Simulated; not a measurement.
**Ga interstitial in an ordered model of crystalline InGaZnO4 (ordered Ga and Zn layers)**

Level of theory: PBE, PAW (plane waves to 420 eV). A supercell of 189 sites (3×3×1 repeats of a cell of 21 atoms) was used; the energies come from a 2×2×1 Γ-centred sampling of its zone. Site at the start: void with 3O nearest, no. 3. Finite-size correction: monopole term and site-potential alignment. Dielectric constants: PBE linear response of the host. Host gap at this level: 1.11 eV. A cell of this size leaves errors of a few tenths of an eV. Levels are measured in PBE's own, too narrow, gap. Spin–orbit coupling is left out, which matters little for these band edges (O 2p and metal s states). Each state is the lowest found from its start.

The name describes the start; the neighbours show where the atoms ended.

Charges with a result: +3, +2, +1, 0. Others weren't obtained, and one of them could lie lower, also by skipping a charge.

| charge | moment (μB) | point group | largest move off a lattice site (Å) | neighbours of the last Ga atom of the defect at the end (Å) | image correction with alignment (eV) |
|---|---|---|---|---|---|
| +3 | not spin-polarised | Cs | 0.65 | O 1.85, O 1.85, O 1.90, O 1.97 | 1.05 |
| +2* | quenched | Cs | 0.64 | O 1.85, O 1.86, O 1.91, O 1.99 | – |
| +1* | not spin-polarised | Cs | 0.61 | O 1.86, O 1.86, O 1.93, O 2.04 | – |
| 0† | quenched | – | 0.62 | O 1.86, O 1.86, O 1.91, O 2.01 | 0.00 |

* At this level the carrier isn't localised at the defect: at charge +2 electrons occupy the conduction band; at charge +1 electrons occupy the conduction band. Such a state is shallow or no state of the defect, and this cell gives it no level.

† Not settled in this cell, so no level is given: charge 0: forces over 0.15 eV/Å on the final mesh, a level filled in part, carriers not clearly localised, level within 0.1 eV of a band edge or past it.

Point groups are those of the whole cell at tolerances of 0.03 and 0.1 Å ("near" where only the looser one holds); none is given for unsettled states.

Starting moments that weren't kept: charge +2 began with 1 μB and ended with 0.0; charge 0 began with 1 μB and ended with 0.0.

Flagged in the runs: a doubtful potential alignment, a host whose relaxation on this sampling wasn't shown to rest, host ions not shown at rest.
